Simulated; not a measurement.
Cost and result by functional for the surface energy, mean of two unlike faces, of the (111) surface of rock-salt HfC in its 1x1 cell (cut with top plane Hf, bottom plane C), outermost plane spacing 1.34 Å in the ideal cut, in the program (plane waves, PAW). Single points on the PBE structure, on one kind of machine; costs are rough ratios of the slab run's core time (references not counted) to the cheapest single point. r2SCAN's cost holds its higher cutoff (500 against 420 eV). Differences are taken against r2SCAN for comparison alone: no measured value is at hand, so the table doesn't rank accuracy.

Set-up: 10 atoms, C5Hf5, 12.1 Å thick at the start; mesh 13x13x1; 0.1 eV smearing; dipole correction on; all atoms relaxed; start symmetry kept, larger cells not searched; no spin, no spin-orbit, no U. These notes are the PBE run's.

```tsv
functional	relative cost	surface energy, mean of two unlike faces, (J/m²)	less r2SCAN (J/m²)
LDA	1	5.63	-0.06
PBEsol	1	5.49	-0.20
RPBE	1	5.05	-0.64
r2SCAN	2	5.70	0.00
PBE (the relaxed run's value)	–	5.24	-0.46
```

The values span 0.64 J/m², while the single points' costs differ by a factor of roughly 2. Differences are of unrounded values.

The program is a quantum-chemistry and plane-wave code.
